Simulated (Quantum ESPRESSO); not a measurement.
Worked example: self-consistent single point of La₂Se₂O (P2_1/c, 20 atoms in the cell) in Quantum ESPRESSO

Level of theory: PBEsol, GBRV 1.5 ultrasoft (PBESOL) pseudopotentials (plane waves; Quantum ESPRESSO 7.5).

This input was run:

```fortran
&CONTROL
   calculation = 'scf'
   prefix = 'scf'
   outdir = './out'
   pseudo_dir = './'
   verbosity = 'high'
   tprnfor = .true.
   tstress = .true.
/
&SYSTEM
   ibrav = 0
   nat = 20
   ntyp = 3
   ecutwfc = 40
   ecutrho = 200
   occupations = 'fixed'
   nbnd = 82
/
&ELECTRONS
   conv_thr = 1.0d-10
/
ATOMIC_SPECIES
La   138.9055  la_pbesol_v1.uspp.F.UPF
Se    78.9710  se_pbesol_v1.uspp.F.UPF
O     15.9990  o_pbesol_v1.2.uspp.F.UPF
ATOMIC_POSITIONS {bohr}
La    0.6546361526    7.8147833552   10.4862380331
La   13.9939954216    6.3288529273    3.3991407183
La   12.8164239254    0.7429652139   10.3418300940
La    1.8322076488   13.4006710686    3.5435486574
La    5.6257769304    2.0574747700    9.3899873806
La    9.0228546438   12.0861615125    4.4953913708
La    7.8452831476    9.1292929113   11.4380807465
La    6.8033484266    5.0143433712    2.4472980049
Se    0.0946603442    3.1688817091    7.3366175709
Se   14.5539712300   10.9747545734    6.5487611805
Se   13.3763997338   10.2406998503   13.4914505562
Se    1.2722318404    3.9029364322    0.3939281952
Se    3.2755649637   12.2609768569   13.0017132477
Se   11.3730666105    1.8826594256    0.8836655037
Se   10.1954951143    5.1891587157    7.8263548794
Se    4.4531364599    8.9544775668    6.0590238720
O     4.5501132312    5.8894101480   11.8240942758
O    10.0985183430    8.2542261345    2.0612844756
O     8.9209468468   12.9612282893    9.0039738514
O     5.7276847274    1.1824079932    4.8814049001
K_POINTS {automatic}
3 3 3  0 0 0
CELL_PARAMETERS {angstrom}
   8.9980100000     0.0000000000     0.0000000000
   0.0000000000     7.4844900000     0.0000000000
  -1.2462880000     0.0000000000     7.3478260000
```

Output, abridged:

```
     Message from routine setup:
     using ibrav=0 with symmetry is DISCOURAGED, use correct ibrav instead
     G-vector sticks info
     --------------------
     sticks:   dense  smooth     PW     G-vecs:    dense   smooth      PW
     Sum        3823    3073    823               159577   114181   16047

     bravais-lattice index     =            0
     lattice parameter (alat)  =      17.0038  a.u.
     unit-cell volume          =    3339.3670 (a.u.)^3
     number of atoms/cell      =           20
     number of atomic types    =            3
     number of electrons       =       160.00
     number of Kohn-Sham states=           82
     kinetic-energy cutoff     =      40.0000  Ry
     charge density cutoff     =     200.0000  Ry
     scf convergence threshold =      1.0E-10
     mixing beta               =       0.7000
     number of iterations used =            8  plain     mixing
     Exchange-correlation= SLA  PW   PSX  PSC
                           (   1   4  10   8   0   0   0)

     crystal axes: (cart. coord. in units of alat)
               a(1) = (   1.000000   0.000000   0.000000 )
               a(2) = (   0.000000   0.831794   0.000000 )
               a(3) = (  -0.138507   0.000000   0.816606 )

     reciprocal axes: (cart. coord. in units 2 pi/alat)
               b(1) = (  1.000000 -0.000000  0.169613 )
               b(2) = (  0.000000  1.202221 -0.000000 )
               b(3) = (  0.000000  0.000000  1.224581 )

     ./la_pbesol_v1.uspp.F.UPF
     Pseudo is Ultrasoft + core correction, Zval = 11.0
     Using radial grid of  995 points,  8 beta functions with:
     Q(r) pseudized with  8 coefficients,  rinner =    1.700   1.700   1.700
                                                       1.700   1.700   1.700
                                                       1.700

     ./se_pbesol_v1.uspp.F.UPF
     Pseudo is Ultrasoft + core correction, Zval =  6.0
   [... lines left out ...]
        20        O      tau(  20) = (  0.3855400  0.0836000  0.3515500  )

     number of k points=    10
                       cart. coord. in units 2pi/alat
        k(    1) = (   0.0000000   0.0000000   0.0000000), wk =   0.0740741
        k(    2) = (   0.0000000   0.0000000   0.4081938), wk =   0.1481481
        k(    3) = (   0.0000000   0.4007403   0.0000000), wk =   0.1481481
        k(    4) = (   0.0000000   0.4007403   0.4081938), wk =   0.2962963
        k(    5) = (   0.3333333   0.0000000   0.0565377), wk =   0.1481481
        k(    6) = (   0.3333333   0.0000000   0.4647315), wk =   0.1481481
        k(    7) = (   0.3333333   0.0000000  -0.3516560), wk =   0.1481481
        k(    8) = (   0.3333333   0.4007403   0.0565377), wk =   0.2962963
        k(    9) = (   0.3333333   0.4007403   0.4647315), wk =   0.2962963
        k(   10) = (   0.3333333   0.4007403  -0.3516560), wk =   0.2962963

     Dense  grid:   159577 G-vectors     FFT dimensions: (  80,  64,  64)

     Smooth grid:   114181 G-vectors     FFT dimensions: (  72,  60,  60)

     Initial potential from superposition of free atoms

     starting charge     159.7644, renormalised to     160.0000

     negative rho (up, down):  6.082E-01 0.000E+00
     Self-consistent Calculation

     iteration #  1     ecut=    40.00 Ry     beta= 0.70
     Davidson diagonalization with overlap

---- Real-time Memory Report at c_bands before calling an iterative solver
          1475 MiB given to the printing process from OS
           380 MiB allocation reported by mallinfo(arena+hblkhd)
------------------
     ethr =  1.00E-02,  avg # of iterations =  2.0

     negative rho (up, down):  5.599E-01 0.000E+00

     total energy              =   -1294.16651695 Ry
     estimated scf accuracy    <       3.37200564 Ry

     iteration #  2     ecut=    40.00 Ry     beta= 0.70
     Davidson diagonalization with overlap

---- Real-time Memory Report at c_bands before calling an iterative solver
          1793 MiB given to the printing process from OS
           430 MiB allocation reported by mallinfo(arena+hblkhd)
------------------
     ethr =  2.11E-03,  avg # of iterations =  7.5

     negative rho (up, down):  4.269E-01 0.000E+00

     total energy              =   -1291.79718253 Ry
   [... lines left out ...]
     estimated scf accuracy    <       0.57763338 Ry

   [... 13 blocks of this kind left out ...]

     iteration # 17     ecut=    40.00 Ry     beta= 0.70
     Davidson diagonalization with overlap

---- Real-time Memory Report at c_bands before calling an iterative solver
          1821 MiB given to the printing process from OS
           458 MiB allocation reported by mallinfo(arena+hblkhd)
------------------
     ethr =  7.75E-12,  avg # of iterations =  5.0

     negative rho (up, down):  4.420E-01 0.000E+00

     total energy              =   -1296.05281328 Ry
     estimated scf accuracy    <          2.3E-09 Ry

     iteration # 18     ecut=    40.00 Ry     beta= 0.70
     Davidson diagonalization with overlap

---- Real-time Memory Report at c_bands before calling an iterative solver
          1821 MiB given to the printing process from OS
           458 MiB allocation reported by mallinfo(arena+hblkhd)
------------------
     ethr =  1.45E-12,  avg # of iterations =  4.7

     negative rho (up, down):  4.420E-01 0.000E+00
     End of self-consistent calculation

          k = 0.0000 0.0000 0.0000 ( 14253 PWs)   bands (ev):

   -23.2107 -23.1758 -23.1731 -23.1692 -23.1265 -23.0710 -23.0690 -23.0680
   -10.1612  -9.5901  -9.5426  -9.1656  -7.3716  -7.2847  -7.2256  -7.1869
    -7.1464  -7.0478  -7.0371  -7.0135  -6.9658  -6.9177  -6.9105  -6.8854
    -6.8817  -6.7666  -6.7160  -6.7051  -6.6809  -6.6490  -6.6032  -6.5858
    -6.1558  -5.6184  -5.6182  -4.7311  -3.3351  -2.7930  -2.6377  -2.6129
    -2.5490  -2.5413  -2.3883  -2.3577   4.5434   4.7832   4.8859   5.0966
     5.1866   5.2910   5.3733   5.4548   5.4662   5.6041   5.7199   5.7658
     5.7722   6.0048   6.0607   6.1132   6.1748   6.2701   6.3678   6.5263
     6.8654   6.8850   6.8899   6.9711   7.0324   7.1646   7.2407   7.2524
     7.4796   7.4870   7.6126   7.6530   7.9252   8.1685   8.1955   8.4322
    10.5752  10.9393

     occupation numbers
     1.0000   1.0000   1.0000   1.0000   1.0000   1.0000   1.0000   1.0000
     1.0000   1.0000   1.0000   1.0000   1.0000   1.0000   1.0000   1.0000
     1.0000   1.0000   1.0000   1.0000   1.0000   1.0000   1.0000   1.0000
     1.0000   1.0000   1.0000   1.0000   1.0000   1.0000   1.0000   1.0000
     1.0000   1.0000   1.0000   1.0000   1.0000   1.0000   1.0000   1.0000
     1.0000   1.0000   1.0000   1.0000   1.0000   1.0000   1.0000   1.0000
     1.0000   1.0000   1.0000   1.0000   1.0000   1.0000   1.0000   1.0000
     1.0000   1.0000   1.0000   1.0000   1.0000   1.0000   1.0000   1.0000
     1.0000   1.0000   1.0000   1.0000   1.0000   1.0000   1.0000   1.0000
     1.0000   1.0000   1.0000   1.0000   1.0000   1.0000   1.0000   1.0000
     0.0000   0.0000

          k = 0.0000 0.0000 0.4082 ( 14284 PWs)   bands (ev):

   -23.2003 -23.1815 -23.1744 -23.1715 -23.1161 -23.0917 -23.0668 -23.0612
   -10.0426  -9.7659  -9.4502  -9.2552  -7.2926  -7.2870  -7.2011  -7.1909
    -7.1386  -7.0779  -7.0117  -7.0066  -6.9558  -6.9342  -6.9110  -6.8608
    -6.8269  -6.7623  -6.7372  -6.7237  -6.6849  -6.6824  -6.6529  -6.6353
    -6.0385  -5.7845  -5.3770  -4.9302  -3.1164  -2.8129  -2.6500  -2.6220
   [... lines left out ...]
     highest occupied, lowest unoccupied level (ev):     8.4322   10.5155
!    total energy              =   -1296.05281328 Ry
   [... lines left out ...]
     atom    9 type  2   force =    -0.00061039    0.00034041   -0.00025698
     atom   10 type  2   force =     0.00061039   -0.00034041    0.00025698
     atom   11 type  2   force =     0.00061039    0.00034041    0.00025698
     atom   12 type  2   force =    -0.00061039   -0.00034041   -0.00025698
     atom   13 type  2   force =     0.00129236   -0.00127236    0.00098829
     atom   14 type  2   force =    -0.00129236    0.00127236   -0.00098829
     atom   15 type  2   force =    -0.00129236   -0.00127236   -0.00098829
     atom   16 type  2   force =     0.00129236    0.00127236    0.00098829
     atom   17 type  3   force =     0.00010729    0.00038669    0.00011815
     atom   18 type  3   force =    -0.00010729   -0.00038669   -0.00011815
     atom   19 type  3   force =    -0.00010729    0.00038669   -0.00011815
     atom   20 type  3   force =     0.00010729   -0.00038669    0.00011815

     Total force =     0.010068     Total SCF correction =     0.000010

     negative rho (up, down):  4.420E-01 0.000E+00
          total   stress  (Ry/bohr**3)                   (kbar)     P=      -26.38
  -0.00018085   0.00000000   0.00000696          -26.60        0.00        1.02
   0.00000000  -0.00018018   0.00000000            0.00      -26.51        0.00
   0.00000696   0.00000000  -0.00017705            1.02        0.00      -26.04

   JOB DONE.
```

The run converged in 18 iterations.

The starting cell comes from a database of computed structures (which also holds hypothetical and non-ambient phases and stackings), without a prior relaxation at this level.

Cost on one core of a shared machine: roughly 20 min.
